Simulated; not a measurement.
## Report: rocksalt MgO (Fm-3m), biaxial stress in the (001) plane

Cell and atoms are relaxed with PBEsol to each stress (compression positive); bands and masses by PBE, rigid bands (plane waves, PAW, scalar-relativistic). Strains are changes of length against the unloaded cell.

```
MgO
1.0
    0.00000     2.10707     2.10707
    2.10707     0.00000     2.10707
    2.10707     2.10707     0.00000
Mg O
1 1
Direct
  0.00000   0.00000   0.00000
  0.50000   0.50000   0.50000
```

```csv
stress (GPa),strain [001] (%),strain [100] (%),gap (eV),mₑ* [001],mₑ* [100],mₕ* [001],mₕ* [100]
-9.00,-1.92,3.42,4.225,0.37,0.33,2.1,2.1
-6.00,-1.22,2.09,4.422,0.36,0.34,2.1,2.2
-3.00,-0.58,0.98,4.586,0.36,0.35,2.2,2.3
0,0,0,4.730,0.36,0.36,2.3,2.3
3.00,0.54,-0.87,4.827,0.35,0.36,2.3,2.3
6.00,1.06,-1.65,4.912,0.35,0.37,1.93,2.3
9.00,1.54,-2.36,4.991,0.35,0.38,1.57,2.3
```

[001] is the normal of the loaded plane; [010] strains as [100]. Masses are conductivity masses at 300 K in electron masses.

Q: From the two loads next to zero, find the biaxial modulus and the ratio of out-of-plane to in-plane strain.

A: Between -3.00 and 3.00 GPa the strain along [100] changes by -1.85 % and that along [001] by 1.12 %. The modulus is 6.00/0.0185 = 320 GPa and the ratio of the strains 0.61 (PBEsol, atoms relaxed). For a cubic (001) plane the ratio is 2C₁₂/C₁₁ and the modulus C₁₁ + C₁₂ − 2C₁₂²/C₁₁, which gives C₁₁ ≈ 290 GPa and C₁₂ ≈ 88 GPa.

Q: Is the response still linear at the largest tension?

A: The modulus predicts 2.77 % at -9.00 GPa; the table has 3.42 %, so the crystal is softer there.

Q: How fast does the gap move on either side of zero load?

A: Under tension, (4.586 − 4.730) eV over -3.00 GPa = 48 meV/GPa, or about -15 eV per unit strain; under compression, (4.827 − 4.730) eV over 3.00 GPa = 32 meV/GPa, or about -11 eV per unit strain. The two slopes part by 16 meV/GPa; gaps are resolved to about 0.01 eV, which allows 7 meV/GPa, so they differ.

Masses are those of dilute carriers in rigid bands with one relaxation time, without polarons. Third decimals of gaps are kept for the arithmetic. Spin-orbit coupling is left out. Every relaxation keeps the rocksalt phase (space group I4/mmm under this load), so a transition, a distortion that breaks the symmetry or fracture can't show.
